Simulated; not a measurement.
La on the 1x1 (100) surface of rock-salt TiC (cut with top plane C + Ti), one in a 3x3 cell, energies for each (84.5 Å²). Energies are against an atom of fcc La, without zero-point or thermal terms; each row is named by its start. No converged result for: 1 more start.

Host crystal: rock-salt TiC, a metal or without a clear band gap (PBE).

The numbers are results of PBE (plane waves to 420 eV, PAW), not measurements.

Slab: 73 atoms, 6.6 Å thick at the start under the adsorbate (thin: gaps and levels are the slab's own); k 4x4x1, smearing 0.1 eV, dipole-corrected; 36 atoms held, the rest relaxed; each run with such symmetry as its start has; no spin, no spin-orbit, no U, no dispersion correction.

A negative adsorption energy means that the adsorbate is more stable on the surface than in its reference. Heights count from the mean of the top host atoms.

```csv
starting site,E_ads (eV),height (Å),nearest host atom (Å),bonded to,Δ work function (eV),lateral drift (Å)
top C,0.37,2.30,C 2.17,C + 4 Ti,-2.16,0.0
hollow C-C-Ti-Ti,0.05,2.19,C 2.44,2 C + 2 Ti,-2.13,0.0
```
